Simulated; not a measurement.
A junction of CdSe and CdTe (zinc blende or diamond type) with the (001) plane, the lattice of CdTe, an extra in-plane strain of -2 %, plain interfaces has a valence offset of +0.36 eV and a conduction offset of +0.64 eV (CdTe less CdSe; cell of 6/6 layers).

Plane-wave PAW runs of the program at 420 eV without spin–orbit coupling: superlattices relaxed at PBE give the line-up of the potential, and HSE06 the edges of the strained bulks, on coarser meshes and at the points of PBE's edges. Conduction edges are the lowest valleys, and lattices are PBE's, which mostly lie over measured ones. Materials are held in the type named, stable or not, and perovskites are cubic and untilted by symmetry.

The pair is picked from cases where an offset moves by 0.05 eV or more; larger jumps than 0.2 eV per 1 % of strain, or 0.6 eV, are left out as doubtful line-ups.

### Question
How do they change on going to an extra in-plane strain of 0 %, all else kept?

### Answer
The valence offset moves by -0.17 eV to +0.19 eV, and the conduction offset moves by -0.05 eV to +0.59 eV.
